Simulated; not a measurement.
MoSe2 monolayer (MoSe2 trigonal-prismatic (1H)), on its own PBE+D3(BJ) lattice.

```
CELL_PARAMETERS angstrom
      3.28228     0.00000     0.00000
     -1.64114     2.84254     0.00000
      0.00000     0.00000    21.34000
ATOMIC_POSITIONS crystal
  Se 0.66667 0.33333 0.42150
  Mo 0.33333 0.66667 0.50000
  Se 0.66667 0.33333 0.57850
```

Values marked by level come from PBE+D3(BJ) (plane waves to 420 eV, PAW); PBE+D3(BJ) with spin-orbit coupling (plane waves to 420 eV, PAW). Geometries and values that name no level are of the first. Values not marked SOC have no spin–orbit coupling; the runs are not spin-polarised; PBE gaps are too small against experiment. Its k-point mesh 12×12×1, Fermi–Dirac width 0.01 eV.

All levels ran on one geometry.

```tsv
level	mesh	gap (eV)
PBE	12×12×1	1.56
PBE+SOC	12×12×1	1.45
```

**Question.** How far does spin–orbit coupling split the edges at K?

**Answer.** The top two valence levels by 184 meV, the lowest two conduction levels by 22 meV (PBE+SOC).
